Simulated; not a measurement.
Symmetric slabs, relaxed from ideal cuts in 1x1 cells, of elemental solids: work function (eV) by functional, in the program (plane waves, PAW). All structures are PBE's; the other columns are single points with references at the same level. No spin-orbit coupling, Hubbard U or dispersion.

```csv
system,PBE,LDA,PBEsol,RPBE,r2SCAN
"hcp Zn (33-62), ideal cut with outer spacing 0.43 Å",4.21,4.51,4.30,4.06,4.30
"bcc V (322), ideal cut with outer spacing 0.36 Å",3.85,4.11,3.92,3.70,3.85
"hcp Cd (30-31), ideal cut with outer spacing 0.43 Å",3.86,4.21,3.98,3.70,3.91
"hcp Re (31-42), ideal cut with outer spacing 0.21 Å",4.66,4.96,4.76,4.52,4.70
"hcp Zr (30-32), ideal cut with outer spacing 0.88 Å",3.79,4.02,3.86,3.66,3.79
"hcp Mg (31-40), ideal cut with outer spacing 0.51 Å",3.52,3.66,3.56,3.45,3.57
"hcp Ti (32-50), ideal cut with outer spacing 0.19 Å",3.39,3.62,3.45,3.26,3.40
"hcp Zr (31-42), ideal cut with outer spacing 0.25 Å",3.51,3.73,3.57,3.38,3.51
"hcp Ti (32-53), ideal cut with outer spacing 0.09 Å",3.54,3.77,3.61,3.42,3.55
"hcp Sc (22-43), ideal cut with outer spacing 0.37 Å",3.12,3.29,3.17,3.02,3.15
"hcp Zn (33-61), ideal cut with outer spacing 0.22 Å",4.17,4.48,4.27,4.02,4.25
"fcc Pd (322), ideal cut with outer spacing 0.48 Å",5.08,5.49,5.20,4.89,5.07
```

The rows are a random draw from the class, without slabs that broke up, higher cuts of a face and adsorbates that left their site. Mean shift from PBE over these rows: LDA 0.26 eV (from 0.14 to 0.41, 12 rows); PBEsol 0.08 eV (from 0.04 to 0.12, 12 rows); RPBE -0.13 eV (from -0.19 to -0.07, 12 rows); r2SCAN 0.03 eV (from -0.01 to 0.10, 12 rows).

The program is a code for electronic structure.
